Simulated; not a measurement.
The reference is Bi2Se3 in the Bi2Te3 type structure (space group R-3m, No. 166).

```
Bi2Se3
1.0
    2.07216     1.19636     9.48267
   -2.07216     1.19636     9.48267
    0.00000    -2.39272     9.48267
Bi Se
2 3
Direct
  0.40087   0.40087   0.40087
  0.59913   0.59913   0.59913
  0.00000   0.00000   0.00000
  0.21052   0.21052   0.21052
  0.78948   0.78948   0.78948
```

Cartesian axes are those of the cell as printed.

Method: plane-wave PAW DFT at the PBE-D3(BJ) level (unnamed code 420 eV), scalar-relativistic without spin-orbit coupling.

For the base:

The valence-band top at Γ is 0.00, -1.25, -1.25 eV.

Now apply this change: strain tensor (xx, yy, zz, yz, xz, xy) = (−1.04, −2.26, −1.52, −0.09, −0.03, +0.69) %; the atoms relax in the strained cell.

### Question
How does this affect the valence-band top at Γ?

### Answer
The valence-band top at Γ (three highest levels, from the VBM) changes from 0.00, -1.25, -1.25 eV to 0.00, -1.35, -1.47 eV.

### Question
What happens to the stress?

### Answer
The stress (xx, yy, zz, yz, xz, xy; compression positive) amounts to (2.04, 3.02, 1.96, 0.35, 0.32, -0.51) GPa.

Spin-orbit coupling, missing from the scalar runs, can matter with Bi. The levels and masses belong to the bands next to the band gap. Whether these cells are dynamically stable was not tested.
